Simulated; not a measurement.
Band offset of BeTe/CdS (001) on Ge by the potential line-up, from a (001) superlattice of 13 double layers of BeTe and 5 of CdS (both in the zinc blende type), in-plane lattice that of Ge; the cell holds Be13Te13Cd5S5; its two interfaces are unlike, and offsets are their mean (CdS held in this type, which need not be the stable form). Offsets are the edge of CdS less that of BeTe.

Methods: PBE (plane waves to 420 eV, PAW); HSE06 (plane waves to 420 eV, PAW). Geometries and values that name no level are of the first. No spin–orbit coupling; with elements this heavy it can move edges by tenths of an eV. Its k-point mesh 6×6×1, Fermi–Dirac width 0.01 eV. HSE06 ran on meshes of its own (5×5×4, 5×5×3); its edges and gaps are taken over the mesh and over extra points off it, mostly where PBE has its edges.

```
quantity (eV)                                         BeTe    CdS
---------------------------------------------------  -----  -----
valence edge over the bulk's mean potential (HSE06)  0.435  0.470
conduction edge over the same (HSE06)                2.946  2.481
```

In the superlattice the mean electrostatic potential energy in CdS lies -1.148 eV against that in BeTe (PBE).

Work out the offsets and the type of alignment.

Valence: 0.470 − (0.435) + (-1.148) = -1.11 eV. Conduction: 2.481 − (2.946) + (-1.148) = -1.61 eV. The junction is type II (staggered).
